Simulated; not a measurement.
YP: response to strain

Start from YP in the rock salt structure (space group Fm-3m, No. 225; a = 5.683 Å). Axes: x, y, z lie along the cube axes.

Strains are applied to the cell and any free atomic positions relax; under biaxial strain the out-of-plane vector relaxes too.

Computed with r2SCAN (plane waves to 500 eV, PAW, no spin-orbit coupling).

Candidates:
(a) biaxial strain −0.92 %, plane normal [001], relaxed out of plane
(b) uniaxial strain ε_yy = +1.08 %
(c) isotropic strain −3.80 %

Notes on the quantities. energy relative to the base: free energy F.

**Question.** Order them by energy relative to the base, highest first.

**Answer.** (c) isotropic strain −3.80 % (+93 meV/atom), (a) biaxial strain −0.92 %, plane normal [001], relaxed out of plane (+2.9 meV/atom), (b) uniaxial strain ε_yy = +1.08 % (+1.6 meV/atom)

Without a gap, meshes like the base's 14×14×14 leave anisotropic stresses uncertain by several tenths of a GPa, and small strain energies with them. Whether these cells are dynamically stable was not tested. The final runs are not spin-polarised.

The program is a quantum-chemistry and plane-wave code.
